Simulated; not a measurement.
## Au, response to strain

The reference is Au in the fcc (Cu type) structure (space group Fm-3m, No. 225; relaxed with 0.1 eV smearing).

```
Au
1.0
    0.00000     2.04148     2.04148
    2.04148     0.00000     2.04148
    2.04148     2.04148     0.00000
Au
1
Cartesian
  0.00000   0.00000   0.00000
```

Cartesian axes are those of the cell as printed.

Strains are applied to the cell and any free atomic positions relax; under biaxial strain the out-of-plane vector relaxes too.

The values are results of Kohn–Sham DFT with the PBEsol functional, run with PAW and 420 eV plane waves, spin-orbit coupling left out, not measurements.

Candidates:
(a) biaxial strain +1.25 %, plane normal [111], relaxed out of plane
(b) biaxial strain −2.08 %, plane normal [111], relaxed out of plane
(c) biaxial strain +2.50 %, plane normal [111], relaxed out of plane

**Question.** Order them by out-of-plane strain, lowest first.

**Answer.** (c) biaxial strain +2.50 %, plane normal [111], relaxed out of plane (-3.35 %), (a) biaxial strain +1.25 %, plane normal [111], relaxed out of plane (-1.64 %), (b) biaxial strain −2.08 %, plane normal [111], relaxed out of plane (+2.92 %)

Stability against distortions was not tested.
